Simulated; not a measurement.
We consider antifluorite K₂Te, described by revPBE (PAW).

Settings: plane-wave cutoff 520 eV, scalar-relativistic PAW data made under PBE.

Computed at the level's own relaxed cell.

Q: Estimate the volume per atom and lattice parameter a that the calculation returns.

A: 
volume per atom: 49.07 Å³/atom
lattice parameter a: 8.382 Å

Note: the relaxation could not lower the start's symmetry, so the cell can be a saddle point above a distorted one; the volume lies 9 % above that of the published cell.

Spin–orbit coupling is not included.

Computing time: about 90 core-seconds (a rough figure).

The program is a quantum-chemistry and plane-wave code.
